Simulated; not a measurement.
```yaml
crystal:
  lattice:
    - [3.40084, 0.00000, 0.00000]
    - [-1.70042, 2.94522, 0.00000]
    - [0.00000, 0.00000, 28.56825]
  atoms:
    - { symbol: B, position: [0.00000, 0.00000, 0.98779] }
    - { symbol: As, position: [0.00000, 0.00000, 0.05967] }
    - { symbol: B, position: [0.33333, 0.66667, 0.08337] }
    - { symbol: As, position: [0.33333, 0.66667, 0.15646] }
    - { symbol: B, position: [0.66667, 0.33333, 0.18051] }
    - { symbol: As, position: [0.66667, 0.33333, 0.25361] }
    - { symbol: B, position: [0.00000, 0.00000, 0.27881] }
    - { symbol: As, position: [0.00000, 0.00000, 0.35057] }
    - { symbol: In, position: [0.33333, 0.66667, 0.47383] }
    - { symbol: N, position: [0.33333, 0.66667, 0.55096] }
    - { symbol: In, position: [0.66667, 0.33333, 0.57991] }
    - { symbol: N, position: [0.66667, 0.33333, 0.65579] }
    - { symbol: In, position: [0.00000, 0.00000, 0.68500] }
    - { symbol: N, position: [0.00000, 0.00000, 0.76090] }
    - { symbol: In, position: [0.33333, 0.66667, 0.79013] }
    - { symbol: N, position: [0.33333, 0.66667, 0.86609] }
    - { symbol: In, position: [0.66667, 0.33333, 0.89522] }
    - { symbol: N, position: [0.66667, 0.33333, 0.97263] }
```

The numbers are results of PBE (plane waves to 420 eV, PAW), not measurements. No spin–orbit coupling; PBE gaps are too small against experiment. Its k-point mesh 12×12×1, Fermi–Dirac width 0.01 eV.

Question: This cell holds two materials in layers. Name them, and give its gap.

Answer: A (111) superlattice of 4 double layers of BAs and 5 of InN (both in the zinc blende type), in-plane lattice that of BAs; the cell holds B4As4In5N5 (InN held in this type, which need not be the stable form). In the relaxation the layers came apart between As and In, so only the N–B interface is still bonded.
- strain of bulk InN held on this lattice, in plane and along the normal = -4.74 %, then +3.08 %
- PBE gap of the superlattice over the mesh and listed points off it = closed, bands overlapping by 1.3 eV; this is the value for the split cell, where broken bonds at the As and In faces can add states in the gap, and not that of a fully bonded superlattice
- slope of the mean potential energy in BAs = +5.5 MV/cm × e
- slope of the mean potential energy in InN = -2.8 MV/cm × e
